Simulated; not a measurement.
What uniaxial strain ε_zz = −3.00 % does to ZnSiP2

Base system: ZnSiP2 in the chalcopyrite structure (space group I-42d, No. 122; a = 5.3064 Å, c = 10.3798 Å). Axes: x, y, z lie along a, b, c of the conventional cell.

The change: the cell is compressed by 3.00 % along z with no lateral relaxation; the atoms relax in the strained cell.

The values are results of LDA, spin-orbit coupling left out, not measurements. Settings: 9×9×9 k-points, 0.05 eV Fermi–Dirac smearing.

| quantity | base | changed | shift |
|---|---|---|---|
| volume per atom | 18.27 Å³ | 17.72 Å³ | -0.55 Å³ |
| space group | I-42d (No. 122) | I-42d (No. 122) | – |
| shortest interatomic distance | 2.242 Å | 2.220 Å | -0.0215 Å |
| energy relative to the base (free energy F) | 0 meV/atom | +7.9 meV/atom | +7.9 meV/atom |
| pressure (mean of the normal stresses, compression positive) | 0.0 kbar | 31.7 kbar | +31.7 kbar |
| band gap | 1.11 eV | 0.81 eV | -0.30 eV |
| gap character | direct at Γ | direct at Γ | – |
| width of the top valence band | 1.35 eV | 1.51 eV | +0.16 eV |
| electron mass | 1.5 mₑ along c, 0.24 mₑ across (at Γ) | 1.6 mₑ along z, 0.24 mₑ across (at Γ) | – |
| hole mass | 0.17 mₑ along c, 0.36 mₑ across (at Γ) | 0.18 mₑ along z, 0.34 mₑ across (at Γ) | – |
| valence-band top at Γ (three highest levels, from the VBM) | 0.00, -0.11, -0.11 eV | 0.00, -0.26, -0.26 eV | – |
| stress (xx, yy, zz, yz, xz, xy; compression positive) | – | (2.43, 2.43, 4.66, 0.00, 0.00, 0.00) GPa | – |

Final structure:

```
ZnSiP2
1.0
   -2.65320     2.65320     5.03420
    2.65320    -2.65320     5.03420
    2.65320     2.65320    -5.03420
Zn Si P
2 2 4
Direct
  0.00000   0.00000   0.00000
  0.75000   0.25000   0.50000
  0.50000   0.50000   0.00000
  0.25000   0.75000   0.50000
  0.87500   0.86235   0.48735
  0.13765   0.62500   0.01265
  0.37500   0.38765   0.51265
  0.61235   0.12500   0.98735
```

Effective masses come from finite differences of ±0.01 Å⁻¹. Gaps are read on the SCF mesh and a high-symmetry path. No phonon test of stability was made.
